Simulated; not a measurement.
# Hypothetical rock salt BP, response to strain

Base system: BP in the rock salt structure (space group Fm-3m, No. 225; a hypothetical phase, not in the database extracts checked; relaxed with 0.1 eV smearing).

```
CELL_PARAMETERS angstrom
      0.00000     2.14465     2.14465
      2.14465     0.00000     2.14465
      2.14465     2.14465     0.00000
ATOMIC_POSITIONS crystal
  P  0.00000 0.00000 0.00000
  B  0.50000 0.50000 0.50000
```

Cartesian axes are those of the cell as printed.

Strains are applied to the cell and any free atomic positions relax; under biaxial strain the out-of-plane vector relaxes too.

Levels (PAW): PBEsol (420 eV, spin-orbit coupling left out); r2SCAN (500 eV, spin-orbit coupling left out).

Pressures by level, all at the geometries relaxed with PBEsol:

```tsv
case	PBEsol	r2SCAN
base	0.0 GPa	3.6 GPa
biaxial strain −2.28 %, plane normal [001], relaxed out of plane	3.2 GPa	6.8 GPa
biaxial strain +4.98 %, plane normal [110], relaxed out of plane	-9.9 GPa	-6.5 GPa
isotropic strain +0.70 %	-3.4 GPa	…
uniaxial strain ε_yy = +4.80 %	-6.9 GPa	…
uniaxial strain ε_zz = −0.94 %	1.7 GPa	…
uniaxial strain ε_zz = +0.50 %	-0.8 GPa	…
```

Complete the table.


- isotropic strain +0.70 %, r2SCAN: 0.1 GPa
- uniaxial strain ε_yy = +4.80 %, r2SCAN: -3.5 GPa
- uniaxial strain ε_zz = −0.94 %, r2SCAN: 5.3 GPa
- uniaxial strain ε_zz = +0.50 %, r2SCAN: 2.7 GPa

A biaxial case was relaxed in a doubled cell and then solved in the primitive one. Single points use the geometry relaxed with PBEsol. Their cutoffs differ, which shifts pressures a little. Whether these cells are dynamically stable was not tested. All final runs are without spin polarisation.
